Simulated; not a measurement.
Take CdO in the rock salt structure (space group Fm-3m, No. 225; a = 4.690 Å) as the base.

Modification: a hydrostatic pressure of 45 GPa.

Levels (PAW): PBEsol (420 eV, no SOC); r2SCAN (500 eV, no spin-orbit coupling).

The geometry is relaxed with PBEsol.

- PBEsol gap character: absent
- PBEsol band gap: zero
- PBEsol pressure: 45.0 GPa

Q: How does going to r2SCAN change the gap character, electron mass, band gap and pressure?

A: The gap character goes from absent to indirect, L → Γ; the electron mass is 0.21 mₑ (at Γ); the band gap becomes 0.56 eV (PBEsol: zero); the pressure rises by 4.2 GPa, from 45.0 GPa to 49.2 GPa.

Single points use the geometry relaxed with PBEsol. Their cutoffs differ, which shifts pressures a little. A case with no gap was solved on a k-mesh chosen for an insulator, which is coarse for it. Load acts through the strain it causes; cell and atoms are relaxed under it. Masses are band curvatures over ±0.01 Å⁻¹ around the edge. Stability against distortions was not tested. Competing high-pressure phases were not computed. The final runs are not spin-polarised. The zero or small gap of CdO can change with the level of theory.
